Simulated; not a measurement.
Surface: Si(100) 2x1 dimer surface, one row of 4 dimers, 5 layers, bottom layer H-capped and fixed, every top atom capped by H; cell 7.7 x 15.3 Å; two neighbouring H replaced by OH; about 5 Å thick over the host's atoms, 24 atoms held; the lower dihydride is canted and the layers over it are shifted sideways by a few tenths of an Å, alike in all states. The numbers are results of PBE-D3(BJ) (plane waves to 420 eV, PAW), not measurements. k mesh 2 x 1 x 1. The slab states were run without spin polarisation. Slab thickness, cell and mesh are as stated and are not converged limits. All energies are electronic energies at 0 K, without vibrations. Each state was relaxed from one prepared geometry.

End state of this step: the surface fragment of AlH3 exchanges a second ligand with a neighbouring O-H group. Atoms near the product:

```
atom     x (Å)  y (Å)   z (Å)
------  ------  -----  ------
Si(1)    1.676  4.481   7.586
Si(3)   -3.593  4.481   7.585
Si(5)    1.071  6.413   6.385
Si(7)   -2.988  6.413   6.385
H(30)    1.155  4.459   8.997
H(31)   -3.072  4.459   8.997
Si(32)   1.582  8.316   7.700
Si(34)  -3.499  8.317   7.699
O(62)   -2.497  8.311   9.024
O(64)    0.579  8.310   9.024
H(65)   -0.575  5.962   9.678
Al(a0)  -0.959  8.259   9.795
H(a2)   -1.335  5.964   9.663
H(a3)   -0.959  8.379  11.359
```

Problem. What energy does it take to move H2 into the gas, one a cell, with the surface relaxed behind it, and what are its closest contacts before it leaves?

Solution. 0.15 eV. Its closest contacts to the rest of the cell: H(a2)...Al(a0) 2.33 Å, H(65)...Al(a0) 2.33 Å, H(65)...H(30) 2.39 Å.

Here AlH3 is the monomer.
